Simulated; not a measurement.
# ZnSnP2: pressure series

The parent structure is ZnSnP₂ in the chalcopyrite structure (space group I-42d, No. 122).

```
ZnSnP2
1.0
   -2.85122     2.85122     5.71801
    2.85122    -2.85122     5.71801
    2.85122     2.85122    -5.71801
Zn Sn P
2 2 4
Direct
  0.75000   0.25000   0.50000
  0.00000   0.00000   0.00000
  0.25000   0.75000   0.50000
  0.50000   0.50000   0.00000
  0.10273   0.12500   0.47773
  0.64727   0.62500   0.52227
  0.37500   0.89727   0.02227
  0.87500   0.35273   0.97773
```

Cell and atoms are relaxed at each pressure.

Levels (PAW, earlier PAW set): PBE (420 eV, without spin-orbit coupling); r2SCAN (500 eV, scalar-relativistic without spin-orbit coupling).

The base cell above is that of PBE; each level relaxes its own structures.

```csv
case,"volume per atom, PBE","volume per atom, r2SCAN"
pressure −2 GPa,24.03 Å³,23.28 Å³
pressure −1 GPa,23.62 Å³,22.93 Å³
pressure 1.8 GPa,22.64 Å³,22.09 Å³
pressure 4.2 GPa,21.96 Å³,21.48 Å³
pressure 9 GPa,20.86 Å³,20.49 Å³
pressure 18 GPa,19.36 Å³,19.10 Å³
pressure 30 GPa,17.97 Å³,17.79 Å³
pressure 45 GPa,16.72 Å³,16.60 Å³
pressure 60 GPa,15.79 Å³,15.70 Å³
```

PBE lies above r2SCAN in every row, by 0.09 Å³ to 0.75 Å³. They put the cases in the same order.

Load acts through the strain it causes; cell and atoms are relaxed under it. No phonon test of stability was made. Competing high-pressure phases were not computed.
